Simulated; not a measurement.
# Element substitutions in LiOsO3

The reference is LiOsO$_{3}$ (space group R3c, No. 161; a = 5.030 Å, c = 13.219 Å (hexagonal axes)).

Each row replaces one element on all its sites; cell and atoms are relaxed.

Computed with PBEsol, no spin-orbit coupling.

| variant | space group | shortest interatomic distance |
|---|---|---|
| base | R3c (No. 161) | 1.926 Å |
| Li → B | R-3c (No. 167) | ___ |
| Os → Pb | R3c (No. 161) | ___ |
| Li → Ba | ___ | ___ |

**Question.** What belongs in the blanks?

**Answer.** 
- Li → B, shortest interatomic distance: 1.384 Å
- Os → Pb, shortest interatomic distance: 1.946 Å
- Li → Ba, space group: Pm-3m (No. 221)
- Li → Ba, shortest interatomic distance: 1.993 Å

Swap products start from the parent's structure and symmetry; they can be hypothetical, and stability was not tested. Starting moments died away in a run here; a magnetic solution may still exist. No Hubbard U is applied, and the spin state is the run's own (OsBO3 without spin polarisation; LiOsO3 without spin polarisation; BaOsO3 without spin polarisation; LiPbO3 spin-polarised, with a net moment of 2 μB per cell of two formula units). Real LiOsO3 is a metal, as in this run.
